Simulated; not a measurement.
## Hypothetical fluorite IrS2: element substitutions

Base system: IrS2 in the fluorite structure (space group Fm-3m, No. 225; a hypothetical phase, not in the database extracts checked).

```xyz
3
Lattice="0.0000 2.9165 2.9165 2.9165 0.0000 2.9165 2.9165 2.9165 0.0000" Properties=species:S:1:pos:R:3 pbc="T T T"
Ir     0.0000     0.0000     0.0000
S      1.4583     1.4583     1.4583
S      4.3748     4.3748     4.3748
```

Each row replaces one element on all its sites; cell and atoms are relaxed.

The values are results of PBE, PAW, 420 eV (without spin-orbit coupling), not measurements.

Candidates:
(a) S → Se
(b) Ir → Ru
(c) S → Pt

Before the change:

The shortest interatomic distance is 2.526 Å.

Task: Order them by shortest interatomic distance, lowest first.

Result: (b) Ir → Ru (2.483 Å), (c) S → Pt (2.612 Å), (a) S → Se (2.663 Å)

Stability against distortions to lower symmetry was not tested. As relaxed here, IrSe2, RuS2 and IrPt2 are hypothetical phases, not in the database extracts checked. All final runs are without spin polarisation. An odd electron count without spin: IrSe2, IrS2 and IrPt2.
